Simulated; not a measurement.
System: antifluorite K2O. Method: r²SCANh (PAW).

Run with plane-wave cutoff 520 eV, 8×8×8 k mesh, Fermi–Dirac smearing 0.01 eV, scalar-relativistic PAW data made under PBE.

Properties against volume:

| V (Å³/atom) | P (GPa) | direct gap at Γ (eV) | smallest gap on the k mesh (eV) |
|---|---|---|---|
| 20.266 | 1.92 | 3.784 | 3.175 |
| 20.799 | 0.89 | 3.641 | 3.076 |
| 21.294 | 0.06 | 3.516 | 2.989 |
| 21.866 | -0.79 | 3.380 | 2.892 |
| 22.399 | -1.47 | 3.261 | 2.807 |

The fundamental gap (2.98 eV at the equilibrium volume, on the SCF mesh) lies elsewhere than Γ–Γ.
